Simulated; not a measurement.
Consider this model of amorphous Al₂₈O₄₂Ru. The frame is taken from the quench, at a set temperature of 300 K (mean kinetic temperature of the stretch 321 K), run with the CHGNet potential and a short-range wall. O atoms were pushed apart under 1.9 Å during the dynamics, to hinder bonds among them. The volume is set by the preparation, not predicted. It is a model cell: composition and starting density were chosen by hand, and all elements were melted together. The stretch lasted under a few ps.

```xyz
71
Lattice="9.1883 0.0000 0.0000 0.0000 9.1883 0.0000 0.0000 0.0000 9.1883" Properties=species:S:1:pos:R:3 pbc="T T T"
Al     6.7514     5.2296     7.5675
Al     6.9510     0.3330     1.7155
Al     2.9648     1.2571     8.3208
Al     2.6652     7.8678     3.2798
Al     1.1709     3.3246     6.7827
Al     4.2924     3.1541     6.1170
Al     1.4583     5.4221     0.2976
Al     5.9153     0.2977     5.3196
Al     5.6623     8.7765     8.1916
Al     8.1298     2.3228     8.5906
Al     4.0100     4.3192     2.2880
Al     9.1098     6.4779     2.9154
Al     0.8223     0.1159     0.8438
Al     2.6854     1.8089     4.1316
Al     1.2918     6.2455     5.6090
Al     8.1958     4.3737     4.7693
Al     3.1705     8.6297     6.1244
Al     6.1113     6.9854     3.0248
Al     0.2415     9.1583     7.0806
Al     7.9489     7.0908     0.1697
Al     5.7461     2.4495     3.5735
Al     3.5536     7.9351     0.7669
Al     7.5994     7.3472     5.7258
Al     7.3790     4.3089     1.6632
Al     1.1195     2.9497     1.6788
Al     5.4749     2.7624     9.1448
Al     4.2959     5.7712     8.7249
Al     4.5342     6.0412     5.5142
O      7.1652     5.4223     0.1877
O      5.4892     7.3997     4.7919
O      7.0859     7.2738     7.6093
O      7.5232     0.0023     6.0572
O      5.0602     1.8962     5.1469
O      2.9741     6.9248     5.9298
O      2.1702     4.4076     1.6915
O      4.2454     2.4136     7.8626
O      2.5242     2.5332     5.8789
O      9.0642     8.4835     8.7219
O      7.3208     2.9714     4.5100
O      6.6198     1.0357     9.0797
O      7.7397     7.2729     3.8021
O      6.7765     3.3970     8.0062
O      7.0045     7.7404     1.5275
O      2.7529     6.5786     9.0620
O      8.7051     0.6718     1.8668
O      4.7616     9.0164     6.6548
O      5.0153     7.3379     8.9104
O      1.7778     1.6421     0.4334
O      0.2764     7.6352     6.0485
O      4.2039     4.4801     4.8374
O      4.1782     7.4099     2.5334
O      0.6317     4.5438     5.4888
O      2.0312     0.1740     7.2520
O      2.0786     8.5201     1.7571
O      4.8798     5.2697     7.0980
O      0.0931     1.9500     7.3551
O      0.2043     6.4345     1.0488
O      1.4650     4.3909     8.0623
O      8.5060     4.8125     3.0294
O      7.3210     5.5169     5.8774
O      6.3262     2.7039     1.6972
O      6.3993     0.6977     3.3916
O      3.9782     2.5729     2.9996
O      4.4427     4.2512     0.4618
O      1.3601     6.7669     3.7652
O      4.0936     0.3451     0.1011
O      2.7701     0.0473     4.4736
O      1.1860     2.3347     3.3527
O      8.7425     3.0712     0.8342
O      5.8213     5.1418     2.7247
Ru     8.3754     1.6780     3.5743
```

The numbers are results of PBE, scalar-relativistic without spin-orbit coupling (plane waves to 420 eV, PAW), not measurements. Sampling: the zone centre alone; Fermi-Dirac width 0.01 eV; collinear spin, started from moments on atoms; no Hubbard U, moments started parallel, and no other order was tried (at the end a net moment of 2.0 μB).

Q: What static pressure (without the ions' kinetic part) does the frame have on this sampling and cutoff?

A: 15.3 kbar

Q: Which atoms bear the largest forces, and how large is the r.m.s. force component?

A: Ru71 (2.73 eV/Å along [0.65, -0.76, -0.11]), O39 (2.69 eV/Å along [-0.93, 0.15, 0.35]), O69 (2.27 eV/Å along [0.04, 0.96, 0.27]), Al12 (2.06 eV/Å along [-0.68, 0.12, -0.72]), O65 (1.91 eV/Å along [0.71, -0.25, 0.66]), Al19 (1.86 eV/Å along [-0.87, 0.04, -0.49]), Al10 (1.83 eV/Å along [-0.99, -0.01, -0.13]), Al20 (1.79 eV/Å along [-0.28, -0.14, -0.95]). The r.m.s. component is 0.72 eV/Å.
